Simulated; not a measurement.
Take CrO in the zinc blende structure (space group F-43m, No. 216; a = 4.6862 Å; ferromagnetic; a hypothetical phase, not in the database extracts checked; relaxed with 0.1 eV smearing) as the base. Axes: x, y, z lie along the cube axes.

Structures relaxed with r2SCAN/PAW, without spin-orbit coupling.

Base:

Simulated powder pattern, Co Kα, λ = 1.79026 Å (kinematic, ideal powder, no thermal factors, no anomalous dispersion; the 8 strongest lines at most, above 2 %, up to 2θ = 90°):

| 2θ (°) | I/Imax (%) | hkl |
|---|---|---|
| 38.64 | 100 | (111) |
| 44.92 | 21 | (200) |
| 65.40 | 43 | (220) |
| 78.62 | 32 | (311) |
| 82.86 | 4.8 | (222) |

Perturbation: compressive biaxial strain of 4.93 % in the plane normal to the cube's face diagonal midway between the +x and +z axes, as in epitaxy on a mismatched substrate; the out-of-plane cell vector and the atoms relax.

After the change:

Simulated powder pattern, Co Kα, λ = 1.79026 Å (kinematic, ideal powder, no thermal factors, no anomalous dispersion; the 8 strongest lines at most, above 2 %, up to 2θ = 90°):

| 2θ (°) | d (Å) | I/Imax (%) | hkl |
|---|---|---|---|
| 37.27 | 2.801 | 100 | (111) |
| 40.73 | 2.572 | 97 | (1 1 -1) |
| 44.36 | 2.371 | 30 | (200) |
| 47.39 | 2.228 | 13 | (020) |
| 59.61 | 1.801 | 20 | (202) |
| 66.92 | 1.624 | 52 | (220) |
| 74.71 | 1.475 | 27 | (311) |
| 81.38 | 1.373 | 30 | (131) |

The indices refer to the base's conventional cell; one index is shown for lines that coincide. The space group is now Imm2 (No. 44).

Stability against distortions was not tested. No Hubbard U is applied and the magnetic state is the run's own (CrO ferromagnetic); other magnetic orders, which need larger cells, were not tried and can change the gap.
